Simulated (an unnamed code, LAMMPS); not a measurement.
**Si well of 16 atomic layers along [001] in random Si0.5Ge0.5, interfaces sharp**

Cell 16.85 × 16.85 × 55.26 Å, Si486Ge234, 720 atoms. Prepared with Tersoff's 1989 multicomponent potential (SiCGe.tersoff) (LAMMPS): minimisation of the atomic positions in this fixed cell, which is stretched for the potential (pressure −3.7 GPa). 

The positions were relaxed on in the same fixed cell with the unnamed code with PBE, support functions at accuracy medium on the grid of 370 eV. Basis: localised support functions (accuracy medium) on a full density matrix. k-points: zone centre alone; occupations: Fermi-Dirac, 0.010 eV; spin polarisation not allowed. Scalar-relativistic, no spin-orbit coupling.

**Question.** What does DFT change in the classical structure?

**Answer.** The energy falls by 0.4 meV an atom over 3 steps; atoms move by 0.013 Å root mean square, 0.04 Å at most.
| quantity | classical minimum | after DFT steps |
|---|---|---|
| 4-fold atoms (%) | 100.0 | 100.0 |
| spread of bond angles (°) | 1.3 | 1.4 |
